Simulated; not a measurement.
A bare W wire along [100], 21 atoms a period, stretched and compressed along its axis from its relaxed period of 3.117 Å, atoms relaxed at each length.

These are PBE (plane waves to 420 eV, PAW) values and carry that method's errors. Mesh 1×1×20. No spin polarisation, so a magnetic state wasn't tested. It repeats along c; a and b span vacuum. An idealised model, cut from the bulk lattice. Symmetry and one short period hold its shape; lower forms weren't sought. Values not marked SOC lack spin–orbit coupling. Buckling under compression is shut out by symmetry and the short period. Energies are free energies at a Fermi–Dirac width of 0.05 eV, from the unstrained cell.

```
strain (%)  energy (meV a period)  axial force (nN)
----------  ---------------------  ----------------
-3.0                         +314            -11.00
-1.5                          +77             -5.37
0.0                             0              0.00
+1.5                          +72             +4.85
+3.0                            …                 …
+6.0                            …                 …
```

**Question.** Fill in the missing entries.

**Answer.** 
- +6.0, energy (meV a period): +1015
- +6.0, axial force (nN): +15.91
- +3.0, energy (meV a period): +278
- +3.0, axial force (nN): +9.11
